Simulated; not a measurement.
Take Te (space group P3_121, No. 152; a = 4.317 Å, c = 5.955 Å; made of chains) as the base.

It is then changed as follows: every Te is replaced by Se; the structure is relaxed again.

Levels (PAW): PBEsol (420 eV, no SOC); r2SCAN (500 eV, scalar-relativistic without spin-orbit coupling); HSE06 (420 eV, no spin-orbit coupling).

One geometry of the Se crystal, relaxed with PBEsol (a = 4.040 Å, c = 5.120 Å), under each level:

```tsv
level	band gap	lowest conduction level above the VBM at special points	electron mass	pressure
PBEsol	0.40 eV	H 0.40 eV; A 0.82 eV; L 1.22 eV; M 1.35 eV; Γ 1.38 eV	0.087 mₑ (at H)	0.0 kbar
r2SCAN	0.67 eV	H 0.67 eV; A 1.00 eV; L 1.45 eV; Γ 1.59 eV; M 1.62 eV	0.100 mₑ along c, 0.13 mₑ across (at H)	19.2 kbar
HSE06	1.09 eV	H 1.09 eV; A 1.49 eV; L 1.92 eV; Γ 2.14 eV	–	–
```

Single points use the geometry relaxed with PBEsol. Their cutoffs differ, which shifts pressures a little. The hybrid gap comes from the SCF mesh plus the semilocal run's edge points and a few special points (M not among those listed) and is an upper bound. Effective masses come from finite differences of ±0.01 Å⁻¹. Stability against distortions was not tested. No dispersion term is included in the PBEsol runs. PBEsol draws the Se chains too close together, which lowers the gap at all three levels, so these gaps are well below that of real trigonal selenium.
